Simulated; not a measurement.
## Ag: energy against strain

Ag (fcc, Fm-3m, 17.847 Å³/atom at rest) under an equal strain ε in the (001) plane with the normal axis free, as in a coherent film. PBE in a plane-wave DFT program (PAW, default set), 420 eV, 27×27×27 Γ-centred mesh, Fermi-Dirac smearing 0.10 eV; ions are relaxed within the symmetry of each cell.

Here s stands for strain and y for E less E0.

```csv
strain (%),E less E0 (meV/atom)
-3.00,?
-1.50,1.84
-1.00,0.78
-0.50,0.19
0.00,0.00
0.50,0.18
1.00,0.71
1.50,1.56
```

### Question
Using a parabola, estimate the missing y at s = -3.00 from the other rows, showing the fit.

### Answer
Least squares gives y = -0.005 - 0.0707·s + 0.7567·s². Residuals (row less fit): 0.036, -0.042, -0.030, 0.005, 0.031, 0.029, -0.032; standard error 0.041 (degrees of freedom: 4). Twice the quadratic coefficient over the volume, 2 × 0.7567 meV × 10⁴ × 0.1602 / 17.847 Å³, is twice the biaxial elastic modulus of this plane = 136 ± 3 GPa. At the withheld row, y = -0.005 - 0.0707 × (-3.0) + 0.7567 × (-3.0)² = 7.017 meV/atom. The calculation gives 8.45 meV/atom, 1.433 meV/atom above the prediction (17.0 % of the range of y in the table). The row lies outside the fitted rows, so this is an extrapolation. From the scatter of the fitted rows alone, a prediction at this place has a standard error of 0.158 meV/atom, so the miss is 9.1 times that.

One order more, fitted to all 13 runs of the series, follows each within 0.05, so the miss is the next term of a smooth law. In a metal these values are sensitive to mesh and smearing; energies are taken to zero smearing, stresses follow the free energy. Rows are the converged runs of the series near zero and its far end; series whose fitted rows scatter by over a few per cent of the range, as at a crossing or softening among them, aren't shown in this form. Most that stay on the fit to the last digits aren't either.
